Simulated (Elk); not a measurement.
Worked example: self-consistent single point of As₂Ru (Pnnm, 6 atoms in the cell) in Elk

Method of the run: LDA (PW92), all-electron FP-LAPW, Elk's shipped species files, APW+lo basis with extra local orbitals (Elk).

The input file:

```
tasks
  0

tforce
  .true.

rgkmax
  8.0

gmaxvr
  18.0

lmaxapw
  10

lmaxo
  8

nxlo
  2

lorbcnd
  .true.

lradstp
  2

nrmtscf
  2.0

rmtscf
  0.87

lmaxi
  4

swidth
  0.000367493

maxscl
  100

scale
  10.27171973

avec
    1.0000000000    0.0000000000    0.0000000000
    0.0000000000    1.1417314867    0.0000000000
    0.0000000000    0.0000000000    0.5521326229

sppath
  'species/'

atoms
  2
  'As.in'
  4
  0.3292200000  0.8663500000  0.5000000000    0.0 0.0 0.0
  0.6707800000  0.1336500000  0.5000000000    0.0 0.0 0.0
  0.8292200000  0.6336500000  0.0000000000    0.0 0.0 0.0
  0.1707800000  0.3663500000  0.0000000000    0.0 0.0 0.0
  'Ru.in'
  2
  0.5000000000  0.5000000000  0.5000000000    0.0 0.0 0.0
  0.0000000000  0.0000000000  0.0000000000    0.0 0.0 0.0

ngridk
  3 3 6
```

The program printed (abridged):

```
│ Elk code version 10.2.4 │

All units are atomic (Hartree, Bohr, etc.)

│ Ground-state run starting from atomic densities │

Lattice vectors :
   10.27171973       0.000000000       0.000000000
   0.000000000       11.72754584       0.000000000
   0.000000000       0.000000000       5.671351556

Unit cell volume      :    683.1827140
Brillouin zone volume :   0.3630803420

Muffin-tin inner radius fraction :   0.1000000000E-01

Nuclei treated as point charges

Species :    1 (As)
 parameters loaded from : As.in
 name : arsenic
 nuclear charge    :   -33.00000000
 electronic charge :    33.00000000
 atomic mass :    136573.7219
 muffin-tin radius :    2.088000000
 number of radial points in muffin-tin :    999
 atomic positions (lattice), magnetic fields (Cartesian) :
   1 :  -0.17078000  0.36635000  0.00000000    0.00000000  0.00000000  0.00000000
   2 :   0.17078000 -0.36635000  0.00000000    0.00000000  0.00000000  0.00000000
   3 :   0.32922000  0.13365000  0.50000000    0.00000000  0.00000000  0.00000000
   4 :  -0.32922000 -0.13365000  0.50000000    0.00000000  0.00000000  0.00000000

Species :    2 (Ru)
 parameters loaded from : Ru.in
 name : ruthenium
 nuclear charge    :   -44.00000000
 electronic charge :    44.00000000
 atomic mass :    184239.3392
 muffin-tin radius :    2.262000000
 number of radial points in muffin-tin :   1199
 atomic positions (lattice), magnetic fields (Cartesian) :
   1 :   0.00000000  0.00000000  0.00000000    0.00000000  0.00000000  0.00000000
   2 :   0.50000000  0.50000000  0.50000000    0.00000000  0.00000000  0.00000000

Total number of atoms per unit cell :    6

Spin treatment :
 spin-unpolarised

Number of Bravais lattice symmetries :    8
Number of crystal symmetries         :    8
Crystal has inversion symmetry
Real symmetric eigensolver will be used

k-point grid :      3     3     6
k-point offset :    0.000000000       0.000000000       0.000000000
   [... lines left out ...]
 potential will be trimmed for |G| > 2 gkmax
Constant for pseudocharge density :   10
Radial integration step length :    2

G-vector grid sizes :     60    70    35
Number of G-vectors :    67289

Maximum angular momentum used for
 APW functions                      :   10
 outer part of muffin-tin           :    8
 inner part of muffin-tin           :    4

Total nuclear charge    :   -220.0000000
Total core charge       :    128.0000000
Total valence charge    :    92.00000000
Total excess charge     :    0.000000000
Total electronic charge :    220.0000000

Effective Wigner radius, rₛ :   0.9050554606

Number of empty states         :   24
Total number of valence states :   70
Total number of core states    :  128

Conduction state local-orbitals added automatically
Total number of local-orbitals :  678

Exchange-correlation functional :      3     0     0
 Perdew-Wang/Ceperley-Alder, Phys. Rev. B 45, 13244 (1992)
 gradient requirement :    0
 local density approximation (LDA)

Smearing type :    3
 Fermi-Dirac
Smearing width :   0.3674930000E-03
Effective electronic temperature (K) :    116.0451112

Mixing type :    3
 Broyden mixing, J. Phys. A: Math. Gen. 17, L317 (1984)

Kohn-Sham potential initialised from atomic data
│ Self-consistent loop started │
│ Loop number : 1 │
 total energy                :     -18093.4466973
│ Loop number : 2 │
 total energy                :     -18094.0468422
RMS change in Kohn-Sham potential (target) :   0.9052525793E-01 (  0.1000000000E-05)
Absolute change in total energy (target)   :   0.6001449181     (  0.1000000000E-03)
│ Loop number : 3 │
 total energy                :     -18094.8525074
RMS change in Kohn-Sham potential (target) :   0.8075646841E-01 (  0.1000000000E-05)
Absolute change in total energy (target)   :   0.9557013950     (  0.1000000000E-03)
│ Loop number : 4 │
 total energy                :     -18094.4521359
RMS change in Kohn-Sham potential (target) :   0.7835302028E-01 (  0.1000000000E-05)
Absolute change in total energy (target)   :   0.1614461348     (  0.1000000000E-03)
│ Loop number : 5 │
 total energy                :     -18090.9116830
RMS change in Kohn-Sham potential (target) :   0.2431287874E-01 (  0.1000000000E-05)
Absolute change in total energy (target)   :    3.580814404     (  0.1000000000E-03)
   [... lines left out ...]
Absolute change in total energy (target)   :   0.4132386937E-02 (  0.1000000000E-03)
│ Loop number : 13 │
 total energy                :     -18087.2639822
RMS change in Kohn-Sham potential (target) :   0.1198298877E-05 (  0.1000000000E-05)
Absolute change in total energy (target)   :   0.1634787695E-02 (  0.1000000000E-03)
│ Loop number : 14 │
 total energy                :     -18087.2641074
RMS change in Kohn-Sham potential (target) :   0.1953022173E-06 (  0.1000000000E-05)
Absolute change in total energy (target)   :   0.5338644987E-03 (  0.1000000000E-03)
│ Loop number : 15 │
 total energy                :     -18087.2641534
RMS change in Kohn-Sham potential (target) :   0.9053298320E-07 (  0.1000000000E-05)
Absolute change in total energy (target)   :   0.1794259442E-03 (  0.1000000000E-03)
│ Loop number : 16 │
 total energy                :     -18087.2641854
RMS change in Kohn-Sham potential (target) :   0.1057619533E-07 (  0.1000000000E-05)
Absolute change in total energy (target)   :   0.7685617675E-04 (  0.1000000000E-03)
Convergence targets achieved

│ Loop number : 17 │

Energies :
 Fermi                       :     0.355500262446
 sum of eigenvalues          :     -10589.7093268
 electron kinetic            :      18649.7815731
 core electron kinetic       :      17656.7861408
 Coulomb                     :     -36154.9787305
 Coulomb potential           :     -28468.1940898
 nuclear-nuclear             :     -1977.32984432
 electron-nuclear            :     -39887.1036825
 Hartree                     :      5709.45479634
 Madelung                    :     -21920.8816856
 xc potential                :     -771.296810068
 exchange                    :     -561.877525365
 correlation                 :     -20.1895055809
 electron entropic           :    -0.814148619942E-12
 total energy                :     -18087.2641883

Density of states at Fermi energy :   0.2725194573E-06
 (states/Hartree/unit cell)

Estimated indirect band gap :   0.2453325903E-01
 from k-point      7 to k-point      9
Estimated direct band gap   :   0.3591516674E-01
 at k-point     11

Charges :
 core                        :    128.0000000
 valence                     :    92.00000000
 interstitial                :    13.55108963
 muffin-tins (core leakage)
  species :    1 (As)
   atom    1                 :    30.62377965     (  0.9745776838E-03)
   atom    2                 :    30.62377965     (  0.9745776838E-03)
   atom    3                 :    30.62377965     (  0.9745776838E-03)
   atom    4                 :    30.62377965     (  0.9745776838E-03)
  species :    2 (Ru)
   atom    1                 :    41.97689589     (  0.6988649943E-06)
   atom    2                 :    41.97689589     (  0.6988649943E-06)
 total in muffin-tins        :    206.4489104
 total calculated charge     :    219.9959393
 total charge                :    220.0000000
 error                       :   0.4060741755E-02

│ Self-consistent loop stopped │

Forces :
 species :    1 (As)
  atom :    1
   Hellmann-Feynman          :     0.04291366   -0.21924959    0.00000000
   IBS                       :    -0.04551341    0.21771321    0.00000000
   [... lines left out ...]
  atom :    2
   Hellmann-Feynman          :    -0.04291366    0.21924959    0.00000000
   IBS                       :     0.04551341   -0.21771321    0.00000000
   total force               :     0.00259974    0.00153637    0.00000000
   total magnitude           :     0.00301979
  atom :    3
   Hellmann-Feynman          :     0.04291366    0.21924959    0.00000000
   IBS                       :    -0.04551341   -0.21771321    0.00000000
   total force               :    -0.00259974    0.00153637    0.00000000
   total magnitude           :     0.00301979
  atom :    4
   Hellmann-Feynman          :    -0.04291366   -0.21924959    0.00000000
   IBS                       :     0.04551341    0.21771321    0.00000000
   total force               :     0.00259974   -0.00153637    0.00000000
   total magnitude           :     0.00301979
 species :    2 (Ru)
  atom :    1
   Hellmann-Feynman          :     0.00000000    0.00000000    0.00000000
   IBS                       :     0.00000000    0.00000000    0.00000000
   total force               :     0.00000000    0.00000000    0.00000000
   total magnitude           :     0.00000000
  atom :    2
   Hellmann-Feynman          :     0.00000000    0.00000000    0.00000000
   IBS                       :     0.00000000    0.00000000    0.00000000
   total force               :     0.00000000    0.00000000    0.00000000
   total magnitude           :     0.00000000
```

The run converged in 17 iterations. The count includes the last loop, which Elk runs after its targets are met.

The starting cell comes from a database of computed structures (which also holds hypothetical and non-ambient phases and stackings), without a prior relaxation at this level. Values depend on the basis (sphere radii, cutoffs, local orbitals), which need not be converged. Another mesh or the band path of this cell gives a smaller gap, so this value is not converged in the mesh.

Cost on one core of a shared machine: roughly 5 min.
